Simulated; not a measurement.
The reference is LiCrO₂ (space group R-3m, No. 166; a = 2.9448 Å, c = 14.3911 Å (hexagonal axes); ferromagnetic).

The values are results of PBE, without spin-orbit coupling, earlier PAW set, not measurements.

Each order is relaxed in cell and atoms; arrows give the starting signs on the magnetic atoms.

One change was made to it. Results:

The band gap rises by 0.26 eV (1.15 eV → 1.41 eV); the volume per atom is nearly the same (9.01 Å³ against 9.00 Å³).

Which of these changes matches the shifts?
(A) non-magnetic
(B) ↑↓ start, q = (1/2, 1/2, 1/2), 8 atoms
(C) ↑↓ start, q = (0, 0, 1/2), 8 atoms
(D) ↑↓ start, q = (0, 1/2, 1/2), 8 atoms

B, ↑↓ start, q = (1/2, 1/2, 1/2), 8 atoms. For comparison, the band gap in the other runs: ↑↓ start, q = (0, 1/2, 1/2), 8 atoms gives 1.50 eV; non-magnetic gives zero; ↑↓ start, q = (0, 0, 1/2), 8 atoms gives 1.57 eV.

Other magnetic orders, which the real material may have, were not ruled out. Whether these cells are dynamically stable was not tested. No Hubbard U is applied, and correlation can decide whether such a compound is a metal. Where the two band edges lie in opposite spin channels, the gap is a spin-flip gap. Spin-polarised in the final run: ↑↓ start, q = (1/2, 1/2, 1/2), 8 atoms, base, ↑↓ start, q = (0, 1/2, 1/2), 8 atoms and ↑↓ start, q = (0, 0, 1/2), 8 atoms; the other runs are not.
